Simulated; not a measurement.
The reference is AlRu in the CsCl type structure (space group Pm-3m, No. 221; relaxed with 0.1 eV smearing).

```yaml
crystal:
  lattice:
    - [3.00482, 0.00000, 0.00000]
    - [0.00000, 3.00482, 0.00000]
    - [0.00000, 0.00000, 3.00482]
  atoms:
    - { symbol: Al, position: [0.50000, 0.50000, 0.50000] }
    - { symbol: Ru, position: [0.00000, 0.00000, 0.00000] }
```

Cartesian axes are those of the cell as printed.

The values are results of PBE/PAW, no spin-orbit coupling, not measurements.

Modification: tensile biaxial strain of 1.25 % in the plane normal to [111], as in epitaxy on a mismatched substrate; the out-of-plane cell vector and the atoms relax.

Predict the new ratio −ε⊥/ε∥.

The ratio −ε⊥/ε∥ is 0.60.

Estimate the effect on the in-plane stress.

The mean in-plane stress (compression positive) comes out as -4.9 GPa.

Predict the new energy relative to the base.

The energy increases by 5.3 meV/atom.

Whether these cells are dynamically stable was not tested. The final runs are not spin-polarised.
